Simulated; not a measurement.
Abridged output:

```
Relaxation: its limit of steps is 50 (relax.max_steps)
Pseudopotential: Pb, paw, valence charge 14
Pseudopotential: Se, paw, valence charge 16
Crystal: 2 atoms, lattice volume = 61.298 Å³
Basis set: ecut = 420 eV, 1243 PW (Γ), exchange–correlation on 60×60×60 points (8 copies of the dense FFT grid, shifted against one another)
Bands: 19, of which v1, the nominal top of the filled ones, is band 15 counted from 1 (14 counted from 0)
Symmetry: 16 space group operations
k-points: 75 of 729
Functional: x = pbe(κ = 0.804, μ = 0.2195149727645171), c = pbe(β = 0.06672455060314922)
SCF iter   1: F=—  HF=-17376.615755 eV  |F-HF|=—  |Δ(HF+E_count)|=         —  Δρ=5.98e-4  dr2=2.58e-4  ethr=1.77e-3  ⟨swp⟩=6.1  Hψ=6928  notcnv=0
SCF iter   2: F=—  HF=-17376.614824 eV  |F-HF|=—  |Δ(HF+E_count)|=   9.31e-4  Δρ=3.77e-4  dr2=4.67e-5  ethr=8.59e-7  ⟨swp⟩=2.2  Hψ=3172  notcnv=0
SCF 1 converged in 9 iterations: F = -17376.614839 eV  dr2 = 4.76e-12
relax step   1: F+E_penalty+E_count = -17376.61483858 eV  Δ(F+E_penalty+E_count) = +0.000e0 eV  max|allowed force component| = 7.100e-30 eV/Å  Δτ_max = 0.0000 Å  (9 SCF iters, accepted)
SCF converged after 9 iterations
Free energy (F): -17376.614839 eV
Internal energy: -17376.614830 eV  (E = F + TS)
E sigma→0 (E₀):  -17376.614834 eV
Entropy (-TS):   -0.000009 eV (-0.004 meV/atom)
Fermi energy:    8.207681 eV
--- Forces (eV/Å), atoms counted from 1 ---
  atom   1  Pb    -0.00000000    -0.00000000     0.00000000
  atom   2  Se     0.00000000     0.00000000    -0.00000000
--- Stress (GPa, compression-positive) ---
       -0.251071       0.000000       0.000000
        0.000000      -0.251071       0.000000
        0.000000       0.000000      -2.025959
  P = ⅓ Tr σ = -0.8427 GPa (-8.427 kbar)
--- Relaxed structure (1 steps of the walk, 1 accepted, 0 SCFs on fresh bases) ---
  atoms:
    - { symbol: Pb, position: [0.0, 0.0, 0.0] }
    - { symbol: Se, position: [0.5, 0.5, 0.5] }
```

What was computed, and what are the main results?

PbSe, 2 atoms in the cell, with Kohn–Sham DFT with the PBE functional, run with PAW and 420 eV plane waves, no spin-orbit coupling. The last SCF converged to F = -17376.614839 eV, or -8688.3074 eV per atom, at a pressure of -0.84 GPa. The total energy compares only with runs of the same code, potentials and settings.

With Pb present, leaving out spin-orbit coupling can change the band edges. The cells carry an imposed strain or load. No phonon test of stability was made. The cell was made from PbSe in the rock salt structure (space group Fm-3m, No. 225) by this change: uniaxial strain ε_zz = +2.00 %.

Keys are those of the program.
